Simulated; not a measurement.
System: F vacancy in fluorite (charge state +1). The step: one F atom jumps into the vacancy from a nearby F site; the atom moves 2.28 Å along (0.00, -0.41, 0.00) of the unit cell; the moving atom starts with neighbours 2 Ca at 2.34, 2 Ca at 2.54; 4 F at 2.78, F at 2.99 Å and ends with 2 Ca at 2.34, 2 Ca at 2.54; 4 F at 2.78, F at 2.99 Å. DFT values are from the program (plane-wave PAW, 420 eV unless said) in a cell of 96 host sites, spin-restricted, static, with no finite-size correction. The charge state is imposed; whether it is stable for some Fermi level was not computed. Forms of the defect that were not tried may lie lower. For the PBE band: the saddle point's order was not checked, and it lies on a symmetry element of the cell, where a band can be held.

| Level | Forward barrier (eV) | Cost of the band or of the saddle's single point |
|---|---|---|
| CHGNet universal potential (has no charge state), its own band | 0.22 | - |
| PBE, the Γ point alone, band relaxed | 0.23 | around 14 core-minutes (rough) |
| PBE, a 2×2×2 k-point mesh shifted by half a step, same geometries | 0.23 | roughly 5 core-minutes |
| r2SCAN at 500 eV, the Γ point alone, same geometries | [?] | about 2.1 core-minutes (a rough figure) |

### Question
Fill in the missing entries.

### Answer

- r2SCAN at 500 eV, the Γ point alone, same geometries, Forward barrier (eV): 0.24

The program is a code for electronic structure.
